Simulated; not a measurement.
H on the 1x1 (110) surface of bcc W, one in a 2x1 cell, energies for each (14.3 Å²). Energies are against ½ H2(g), without zero-point or thermal terms; each row is named by its start.

Method: PBE (plane waves to 420 eV, PAW).

Q: Which site binds most strongly?
A. bridge W-W (span 2.8 Å)
B. bridge W-W (span 3.2 Å)
C. hollow W-W-W
D. top W

A: C, hollow W-W-W. Adsorption energies: hollow W-W-W -0.79 eV; bridge W-W (span 2.8 Å) -0.74 eV; bridge W-W (span 3.2 Å) -0.55 eV; top W -0.05 eV.
